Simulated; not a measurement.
Worked calculations on one periodic cell of amorphous carbon (C100): C100, 100 atoms, volume 950.6 Å³, made by a melt-quench on the CHGNet potential and relaxed with DFT. Level of theory: PBE-D3(BJ), scalar-relativistic without spin-orbit coupling (plane waves to 420 eV, PAW). Sampling: a 2×2×2 Γ-centred mesh; Fermi-Dirac width 0.05 eV; no spin polarisation. The cell is small and was quenched far faster than a real film, so it is one sample of the glass.

**Question.** What are its mass density and number density?

**Answer.** Mass: 100 × 12.011 = 1201.1 u. With 1 u/Å³ = 1.66054 g/cm³ the density is 1201.1 × 1.66054 / 950.6 = 2.10 g/cm³; the number density is 100 / 950.6 = 0.1052 atoms/Å³.

Total energies at the same level (extrapolated to zero smearing): the glass cell -25040.081 eV at 0.1 GPa; graphite, relaxed, -1004.3409 eV for 4 atoms.

**Question.** How much energy would crystallisation to that phase release at 0 K?

**Answer.** Per atom: -25040.081/100 − (-1004.3409/4) = -250.4008 − (-251.0852) = +0.684 eV. A formula unit has 1 atom, so this is 0.684 eV, or 66 kJ/mol (1 eV = 96.485 kJ/mol). Slower cooling tends to lower it.

Cut-offs for bonds: C-C 1.82 Å. Counted neighbours: C: 5 with 2, 86 with 3, 9 with 4.

**Question.** Set the mean coordination against the 8 − N rule, and count mechanical constraints (r/2 for stretching, 2r − 3 for bending at each atom with r ≥ 2) against the 3 degrees of freedom.

**Answer.** The rule gives (100 × 4)/100 = 4.00; the cell has 304/100 = 3.04. Summing the constraints over the counted atoms gives 460.0/100 = 4.60 per atom, so by this count the network is rigid and over-constrained. The count takes every angle as intact, which overstates rigidity where angles are soft (at bridging oxygen, at over-coordinated atoms).

The cell was scaled and its atoms relaxed again at each volume (one k-point at (1/4, 1/4, 1/4)): 893.6 Å³, 9.03 GPa; 950.6 Å³, 0.05 GPa; 1007.7 Å³, -7.42 GPa.

**Question.** Estimate the bulk modulus over this range from B = −dP/d ln V.

**Answer.** Between the ends: −(-7.42 − 9.03) / ln(1007.7/893.6) = 137 GPa, a mean over the range at 0 K with the atoms relaxed.
